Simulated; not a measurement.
**Element substitutions in WSe2**

The parent structure is WSe$_{2}$ in the 2H-MoS2 type structure (space group P6_3/mmc, No. 194; a = 3.2306 Å, c = 12.4119 Å; layered, stacked along the Cartesian z axis).

Each row replaces one element on all its sites; cell and atoms are relaxed.

Method: PBEsol-D3(BJ), PAW, 420 eV (without spin-orbit coupling).

```json
[
 {"change": "base", "shortest interatomic distance": "4.745 bohr", "c/a ratio": "3.842"},
 {"change": "W → Re", "shortest interatomic distance": "4.750 bohr", "c/a ratio": "4.037"},
 {"change": "W → Ta", "shortest interatomic distance": "4.852 bohr", "c/a ratio": "3.643"},
 {"change": "W → C", "shortest interatomic distance": "4.289 bohr", "c/a ratio": "3.841"}
]
```

Whether these cells are dynamically stable was not tested. As relaxed here, ReSe2 and CSe2 are hypothetical phases, not in the database extracts checked. All final runs are without spin polarisation. ReSe2 has a high density of states at the Fermi level and may be magnetic at this level.
